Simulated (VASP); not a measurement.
## Si: energy against the displacement of an atom

Si (diamond, Fd-3m, 20.075 Å³/atom and stress up to 0.01 GPa in the relaxed cell, cube axes along x, y and z) under a displacement u of the Si atom at (1.359, 1.359, 1.359) Å, one of 2 in the cell, and of all its periodic images, along (0, 0, 1). PBEsol in VASP (plane waves, PAW), 480 eV, 10×10×10 Γ-centred mesh, Gaussian smearing 0.05 eV; the cell and the other atoms are held.

Here q stands for square of the displacement and y for E less E0.

| square of the displacement (Å²) | E less E0 (meV/cell) |
|---|---|
| 0.0000 | 0.0 |
| 0.0004 | 2.7 |
| 0.0016 | 10.7 |
| 0.0049 | 32.6 |
| 0.0324 | ? |

### Question
Fit y against q with a straight line, and predict the withheld value at q = 0.0324.

### Answer
Means: q 0.0017250, y 11.50. About the means, the sum of products is 0.098590 and the sum of squares of q is 1.4827e-5; the slope is their ratio. Least squares gives y = 0.03 + 6649·q. Residuals (row less fit): -0.03, 0.01, 0.03, -0.01; standard error 0.03 (degrees of freedom: 2). By symmetry the energy is the same for u and −u. Twice the slope is the force constant of this zone-centre displacement, 13.30 ± 0.02 eV/Å². At the withheld row, y = 0.03 + 6649 × 0.0324 = 215.46 meV/cell. The calculation gives 208.7 meV/cell, 6.76 meV/cell below the prediction (3.2 % of the range of y in the table). The row lies outside the fitted rows, so this is an extrapolation. The scatter of the fitted rows lies at the last printed digit.

A polynomial of degree 2 through the 6 other runs of the series gives 209.2 there, so most of the miss is curvature that the fit leaves out. This level leaves no gap over 0.05 eV at displacement 0.180 Å. Rows are the converged runs of the series near zero and its far end, less any whose ions stayed unrelaxed beside relaxed ones; series whose fitted rows scatter by over a few per cent of the range, as at a crossing or softening among them, aren't shown in this form. Most that stay on the fit to the last digits aren't either.
